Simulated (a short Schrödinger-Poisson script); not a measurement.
**Symmetric double-gate stack, SiO2 on p-type Si(100)**

System: symmetric double-gate stack, SiO2 on p-type Si(100), at 300 K.

| layer | material | thickness (nm) | Na (cm⁻³) |
|---|---|---|---|
| 1 | SiO2 | 3.8 | - |
| 2 | Si | 4 | 8e15 |
| 3 | SiO2 | 3.8 | - |

The device is made up for the run: typed textbook-type constants, with dimensions and the other settings drawn at random. SiO2: permittivity 3.9, conduction-band edge (eV) 3.15, gap (eV) 9, electron mass (mₑ) 0.5. Si: permittivity 11.7, conduction-band edge (eV) 0, gap (eV) 1.124, Nv at 300 K (cm⁻³) 3.1e19.

Channel valleys (confinement mass, in-plane density-of-states mass, number): Δ2 0.916, 0.19, 2; Δ4 0.19, 0.417, 4. At the gates, both at one voltage, the conduction-band edge of layer 1 lies 3.18 eV − eVg above the Fermi level of the channel. Gaps are held at their typed values at every temperature. Mesh 0.03 nm at interfaces.

From a short Schrödinger-Poisson script (our own, NumPy): 1D Poisson equation in equilibrium, electrons quantum, Hartree (BenDaniel-Duke, 12 states a valley, the channel's in-plane mass for all, wave functions ending at the dielectric), parabolic valleys, classical holes, full ionisation, no traps, pinning or gate leakage.

```
Vg (V)  electrons (cm⁻²)  C (μF/cm²)  Δ2 E0 (meV)  Δ2 E1 (meV)  Δ4 E0 (meV)  Δ4 E1 (meV)
------  ----------------  ----------  -----------  -----------  -----------  -----------
-0.3              4.94e6     < 0.003        356.0        432.9        454.0        825.0
-0.15             1.63e9      0.0102        206.1        283.1        304.2        675.1
0                2.27e11       0.755         78.0        154.5        176.0        546.5
0.15             1.29e12        1.34         30.7        105.2        128.8        497.3
0.3              2.61e12        1.47          9.4         81.6        107.6        473.7
0.45             4.02e12        1.53         -4.6         65.1         93.7        457.3
0.6              5.46e12        1.56        -15.3         52.0         83.1        444.4
0.75             6.93e12        1.58        -24.0         40.9         74.6        433.5
0.9              8.41e12        1.59        -31.4         31.3         67.5        424.1
1.05             9.91e12        1.60        -37.9         22.7         61.4        415.8
1.2              1.14e13        1.61        -43.6         15.0         56.0        408.3
1.35             1.29e13        1.62        -48.7          7.8         51.3        401.5
1.5              1.45e13        1.63        -53.4          1.2         47.0        395.2
1.65             1.60e13        1.63        -57.8         -4.9         43.2        389.4
1.8              1.75e13        1.64        -61.8        -10.7         39.7        384.0
1.95             1.90e13        1.64        -65.6        -16.2         36.4        379.0
2.1              2.06e13        1.65        -69.2        -21.5         33.4        374.1
2.25             2.21e13        1.65        -72.6        -26.5         30.6        369.6
```

Gate voltages with under 1e6 electrons/cm² are left out.

Subbands count from the Fermi level. The capacitance is that of both gates.
